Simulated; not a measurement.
Band offset of AlAs/GaAs (001) on GaAs by the potential line-up, from a (001) superlattice of 4 double layers of AlAs and 4 of GaAs (both in the zinc blende type), in-plane lattice that of GaAs; the cell holds Al4As8Ga4. Offsets are the edge of GaAs less that of AlAs.

Values marked by level come from PBE (plane waves to 420 eV, PAW); HSE06 (plane waves to 420 eV, PAW). Geometries and values that name no level are of the first. Scalar-relativistic, without spin–orbit coupling; PBE gaps are too small against experiment. Its k-point mesh 8×8×2, Fermi–Dirac width 0.01 eV. HSE06 ran on meshes of its own (5×5×4); its edges and gaps are taken over the mesh and over extra points off it, mostly where PBE has its edges.

```
quantity (eV)                                         AlAs   GaAs
---------------------------------------------------  -----  -----
valence edge over the bulk's mean potential (HSE06)  0.614  1.198
conduction edge over the same (HSE06)                2.709  2.193
```

In the superlattice the mean electrostatic potential energy in GaAs lies -0.112 eV against that in AlAs (PBE).

### Question
Work out the offsets and the type of alignment.

### Answer
Valence: 1.198 − (0.614) + (-0.112) = +0.47 eV. Conduction: 2.193 − (2.709) + (-0.112) = -0.63 eV. The junction is type I (straddling).
